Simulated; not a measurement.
## Effect of biaxial strain −2.00 %, plane normal [001], relaxed out of plane on Rh

Start from Rh in the fcc (Cu type) structure (space group Fm-3m, No. 225; a = 3.832 Å; relaxed with 0.1 eV smearing). Axes: x, y, z lie along the cube axes.

One thing is altered: biaxial strain −2.00 %, plane normal [001], relaxed out of plane (Cartesian); in-plane vectors clamped, the third vector and the atoms free.

Computed with PBE (PAW, spin-orbit coupling left out). Settings: 29×29×29 k-points, 0.1 eV Fermi–Dirac smearing.

| quantity | base | changed | shift |
|---|---|---|---|
| space group | Fm-3m (No. 225) | I4/mmm (No. 139) | – |
| shortest interatomic distance | 271.0 pm | 265.5 pm | -5.42 pm |
| energy relative to the base (free energy F) | 0 meV/atom | +16 meV/atom | +16 meV/atom |
| band gap | zero | zero | – |
| out-of-plane strain | – | +1.80 % | – |
| ratio −ε⊥/ε∥ | – | 0.90 | – |
| mean in-plane stress (compression positive) | – | +9.5 GPa | – |

Whether these cells are dynamically stable was not tested. All final runs are without spin polarisation.
